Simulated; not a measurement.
Functionals compared on the (001) surface of monoclinic HfO2 in its 1x1 cell (cut with top plane Hf, bottom plane Hf), outermost plane spacing 0.30 Å in the ideal cut (in the relaxation O ended outermost), in the program (plane waves, PAW). The structure was relaxed with PBE; the other rows are single points on it, each with its references at the same level. Cutoff 420 eV (500 eV for r2SCAN). Ionisation potential less electron affinity is the bulk band gap; PBE's edges come from a band calculation, the others move with the bulk's levels on the slab's mesh.

Model: 30-atom slab, Hf10O20, 12.8 Å thick at the start, 5x5x1 mesh, Fermi-Dirac 0.025 eV, dipole correction, all atoms relaxed; symmetry of the start imposed; no spin, no spin-orbit, no U. These notes are the PBE run's.

```
functional  surface energy (J/m²)  ionisation potential (eV)  electron affinity (eV)          rough cost of the single point
----------  ---------------------  -------------------------  ----------------------  --------------------------------------
PBE                          2.14                       4.65                    0.61                                       –
LDA                          2.44                       5.01                    1.16   about 9 core-minutes (a rough figure)
PBEsol                       2.27                       4.68                    0.75          around 10 core-minutes (rough)
RPBE                          [?]                        [?]                     [?]  about 11 core-minutes (a rough figure)
r2SCAN                       2.45                       4.81                    0.28          around 18 core-minutes (rough)
```

### Question
Complete the blanks.

### Answer

- RPBE, surface energy (J/m²): 1.93
- RPBE, ionisation potential (eV): 4.50
- RPBE, electron affinity (eV): 0.37

The program is an electronic-structure code.
